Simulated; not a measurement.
## A computed series for MgO: alloy series

Base system: MgO in the rock salt structure (space group Fm-3m, No. 225).

```cif
data_Mg4O4
_chemical_formula_sum 'O4 Mg4'
_space_group_name_H-M_alt 'Fm-3m'
_space_group_IT_number 225
_space_group_name_Hall '-F 4 2 3'
_cell_length_a 4.25445
_cell_length_b 4.25445
_cell_length_c 4.25445
_cell_angle_alpha 90.000
_cell_angle_beta 90.000
_cell_angle_gamma 90.000
loop_
_atom_site_label
_atom_site_type_symbol
_atom_site_symmetry_multiplicity
_atom_site_Wyckoff_symbol
_atom_site_fract_x
_atom_site_fract_y
_atom_site_fract_z
_atom_site_occupancy
O1 O 4 a 0.00000 0.00000 0.00000 1
Mg1 Mg 4 b 0.50000 0.50000 0.50000 1
```
(The calculation used a cell of 2 atoms; values per cell refer to that cell.)

The other end (x = 1) is SrO in the rock salt structure (space group Fm-3m, No. 225): 17.53 Å³/atom, gap 3.33 eV.

Sr replaces a fraction x of Mg; each row is one arrangement (x, atoms in the cell, starting space group or random), fully relaxed.

Level of theory: DFT with PBE, PAW potentials and a 420 eV plane-wave cutoff, no spin-orbit coupling, earlier PAW set.

Candidates:
(a) x(Sr) = 0.75, 8 atoms, I4/mmm
(b) x(Sr) = 0.75, 8 atoms, P4/mmm
(c) x(Sr) = 0.5, 8 atoms, C2/m
(d) x(Sr) = 0.5, 8 atoms, I4_1/amd

**Question.** Order them by mixing energy, lowest first.

**Answer.** (a) x(Sr) = 0.75, 8 atoms, I4/mmm (+157 meV/atom), (b) x(Sr) = 0.75, 8 atoms, P4/mmm (+164 meV/atom), (d) x(Sr) = 0.5, 8 atoms, I4_1/amd (+0.201 eV/atom), (c) x(Sr) = 0.5, 8 atoms, C2/m (+0.217 eV/atom)

These are small ordered cells, not random alloys; other orderings at the same x differ. Stability against distortions was not tested.
